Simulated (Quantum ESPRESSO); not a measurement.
## A short convergence ladder for GeTe (R3m, 2 atoms in the cell)

```yaml
crystal:
  lattice:
    - [2.10078, 1.21288, 3.69006]
    - [-2.10078, 1.21288, 3.69006]
    - [0.00000, -2.42577, 3.69006]
  atoms:
    - { symbol: Ge, position: [0.99223, 0.99223, 0.99223] }
    - { symbol: Te, position: [0.52878, 0.52878, 0.52878] }
```

Base method: PBE, SSSP 1.1.2 efficiency (PBE) pseudopotentials (plane waves; Quantum ESPRESSO).

Base settings: ecutwfc = 50 Ry; ecutrho = 400 Ry; occupations = fixed; potentials = {Ge: ge_pbe_v1.4.uspp.F.UPF, Te: Te_pbe_v1.uspp.F.UPF}; K_POINTS = automatic 3 3 3 0 0 0; nbnd = 14; conv_thr = 1e-10 Ry; mixing_beta = 0.5.

**Zone-centre phonons against the cutoff**

In this ladder: ph.x.tr2_ph = 1e-14; ph.x.fildyn = dyn.G; ph.x.epsil = true; dynmat.x.fildyn = dyn.G; dynmat.x.asr = crystal. Moved along: ecutrho.

The mesh stays at the base's 3 × 3 × 3, which is far too coarse for the Born charges of this narrow-gap crystal. The table shows how they move with the cutoff on that mesh, not their true size: converged Born charges of rhombohedral GeTe are anomalously large, well above these.

Only quantities that move along the ladder and can be compared are tabulated; the gap is left out on so coarse a mesh.

```csv
ecutwfc,largest Born charge (mean of the diagonal) (e)
25 Ry,3.492
35 Ry,2.539
50 Ry,2.509
75 Ry,2.506
```

Coarsest ecutwfc that holds the largest Born charge (mean of the diagonal) within 0.02 e of the last step, with all finer ones: 50 Ry; the step before is off by 0.034 e.

On the base run: the starting cell comes from a database of computed structures (which also holds hypothetical and non-ambient phases and stackings), without a prior relaxation at this level. Its lattice was rescaled by up to half a per cent.
